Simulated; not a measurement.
Base system: HfB$_{2}$ (space group P6/mmm, No. 191; a = 3.146 Å, c = 3.486 Å; relaxed with 0.1 eV smearing). Axes: x lies along a and z along c of the hexagonal cell.

Calculations: PBE, scalar-relativistic without spin-orbit coupling.

Strains are applied to the cell and any free atomic positions relax.

One change was made to it. Results:

The pressure (mean of the normal stresses, compression positive) goes from zero to -1.3 GPa; the energy rises by 0.5 meV/atom.

**Question.** Which change produced these results?
A) uniaxial strain ε_xx = −1.50 %
B) uniaxial strain ε_xx = +1.50 %
C) uniaxial strain ε_xx = +0.50 %

**Answer.** C, uniaxial strain ε_xx = +0.50 %. For comparison, the energy relative to the base in the other runs: uniaxial strain ε_xx = −1.50 % gives +4.3 meV/atom; uniaxial strain ε_xx = +1.50 % gives +4.0 meV/atom.

Whether these cells are dynamically stable was not tested. The final runs are not spin-polarised.
